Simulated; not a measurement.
Take WS$_{2}$ in the 2H-MoS2 type structure (space group P6_3/mmc, No. 194; a = 3.115 Å, c = 11.773 Å; layered, stacked along the Cartesian z axis) as the base.

Method: DFT with PBEsol-D3(BJ), PAW potentials and a 420 eV plane-wave cutoff, without spin-orbit coupling.

One change was made to it. Results:

| quantity | base | after |
|---|---|---|
| shortest interatomic distance | 2.389 Å | 2.719 Å |
| band gap | 0.65 eV | zero |
| density | 8.33 g/cm³ | 13.56 g/cm³ |
| c/a ratio | 3.780 | 5.287 |

Problem. Which change produced these results?
A. S → Ru
B. S → Mo
C. W → P

Solution. B, S → Mo. For comparison, the shortest interatomic distance in the other runs: W → P gives 2.361 Å; S → Ru gives 2.631 Å.

Spin-orbit coupling, missing from the scalar runs, can matter with W. Stability against distortions was not tested. As relaxed here, Mo2W, PS2 and Ru2W are hypothetical phases, not in the database extracts checked. All final runs are without spin polarisation. Mo2W and Ru2W changed shape or symmetry markedly on relaxing and may have left the parent's structure type. The program warned that a D3 coordination switch lies within reach, so dispersion energies are less smooth here.
